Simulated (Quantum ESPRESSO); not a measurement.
Quantum ESPRESSO is run on Mg5Zn (R32, 6 atoms in the cell), and the run fails. The aim is a self-consistent single point with DFT, PBEsol, plane waves, PseudoDojo standard norm-conserving (PBESOL) pseudopotentials.

Input as run:

```fortran
&control
    calculation = 'scf'
    prefix = 'run'
    outdir = './out'
    pseudo_dir = './'
    tprnfor = .true.
    tstress = .true.
/
&system
    ibrav = 5
    A = 5.8983615563
    cosAB = 0.590263058193
    nat = 6
    ntyp = 2
    ecutwfc = 85
    occupations = 'smearing'
    smearing = 'marzari-vanderbilt'
    degauss = 0.0147
&electrons
    conv_thr = 1e-10
/
ATOMIC_SPECIES
Mg    24.3050  Mg.upf
Zn    65.3800  Zn.upf
ATOMIC_POSITIONS angstrom
Mg   -0.8554380609   -1.5413750538    5.0286500000
Mg    1.7625889838    0.0298564348    5.0286500000
Mg   -0.9071509229    1.5115186190    5.0286500000
Mg    0.0000000000    0.0000000000   12.5710617912
Mg    0.0000000000    0.0000000000    2.5148882088
Zn    0.0000000000    0.0000000000    7.5429750000
K_POINTS automatic
4 4 4  1 1 1
```

Log, with long lists cut:

```
     This program is part of the open-source Quantum ESPRESSO suite
     for quantum simulation of materials; please cite

 %%%%%%%%%%%%%%%%%%%%%%%%%%%%%%%%%%%%%%%%%%%%%%%%%%%%%%%%%%%%%%%%%%%%%%%%%%%%%%
     Error in routine  read_namelists (1):
      bad line in namelist &system: "&electrons" (error could be in the previous line)
 %%%%%%%%%%%%%%%%%%%%%%%%%%%%%%%%%%%%%%%%%%%%%%%%%%%%%%%%%%%%%%%%%%%%%%%%%%%%%%

     stopping ...
```

### Question
Read the log: what does the program object to, and what is the fix?

### Answer
The fault is a namelist without its closing slash. The reader runs on into the next namelist. To fix it, close the namelist. The program stopped before any SCF iteration.

The sound input it was made from differs as follows (other fixes are possible):
```diff
+/
```

With that input, the run converged in 10 iterations: free energy E − TS -13753.9417 eV; Fermi level (on the code's own zero) 7.16 eV; pressure 0.07 GPa; largest force (vector length) 0.056 eV/Å (DFT, PBEsol, plane waves, PseudoDojo standard norm-conserving (PBESOL) pseudopotentials).

On the sound input: the starting cell comes from a database of computed structures (which also holds hypothetical and non-ambient phases and stackings), without a prior relaxation at this level.
